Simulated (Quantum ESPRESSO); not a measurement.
**A short convergence ladder for Sn (I4/mmm, 1 atom in the cell)**

```
Sn
1.0
    2.02310    -2.02310     1.65578
    2.02310     2.02310     1.65578
   -2.02310    -2.02310     1.65578
Sn
1
Direct
  0.00000   0.00000   0.00000
```

Base method: LDA (PW92), PseudoDojo standard norm-conserving (LDA) pseudopotentials (plane waves; Quantum ESPRESSO).

Base settings: ecutwfc = 75 Ry; occupations = smearing; smearing = gaussian; degauss = 0.0073499 Ry; potentials = {Sn: Sn.upf}; K_POINTS = automatic 9 9 9 0 0 0; conv_thr = 1e-11 Ry.

Core times come from one kind of shared machine, to one figure; runs under 30 s give none.

**The size of a vacancy's supercell**

On Sn (I4/mmm, 2 atoms in the cell), and larger cells.

Steps: 2 x 1 x 1 supercell, one Sn atom taken out, nothing relaxed; 2 x 2 x 1 supercell, one Sn atom taken out, nothing relaxed; and so on, with the mesh thinned in proportion.

Only quantities that move along the ladder and can be compared are tabulated.

| atoms | unrelaxed vacancy energy (eV) | core time / last (rough) |
|---|---|---|
| 2 | 0.913 | 0.5 |
| 4 | 0.848 | 0.9 |
| 8 | 0.901 | 1 |

Smallest size that holds the unrelaxed vacancy energy within 0.02 eV: not settled: the last two steps still differ by 0.053 eV, over half the tolerance, so the ladder does not show it.

On the base run: the starting cell comes from a database of computed structures (which also holds hypothetical and non-ambient phases and stackings), without a prior relaxation at this level. Its lattice was rescaled by up to half a per cent.
